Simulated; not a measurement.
Consider the following.

```
AlLaO3
1.0
    3.76229    -0.01166     0.00000
   -0.01166     3.76229     0.00000
    0.00000     0.00000     3.77848
La Al O
1 1 3
Direct
  0.50000   0.50000   0.50000
  0.00000   0.00000   0.00000
  0.00000   0.50000   0.00000
  0.50000   0.00000   0.00000
  0.00000   0.00000   0.50000
```

These are PBEsol with spin-orbit coupling, rigid bands (plane waves, PAW) values and carry that method's errors. Condition of this run: uniaxial stress along [110] of 2 GPa (compression positive) (the target of the relaxation). Cell: the cubic perovskite, without the octahedral tilts of the rhombohedral room-temperature phase; cell and atoms relaxed with PBEsol, then loaded as said.

### Question
What conductivity effective mass do dilute holes have at 300 K?

### Answer
1.21 (x), 1.21 (y), 3.1 (z) mₑ.

### Question
Predict the electron conductivity mass (n e² τ/σ) at 300 K, by direction if it differs.

### Answer
0.61 (x), 0.61 (y), 0.49 (z) mₑ.

### Question
And the band gap?

### Answer
3.39 eV at this level; semilocal functionals usually fall short of the measured gap.

Rigid bands, one relaxation time for all states, no polarons.
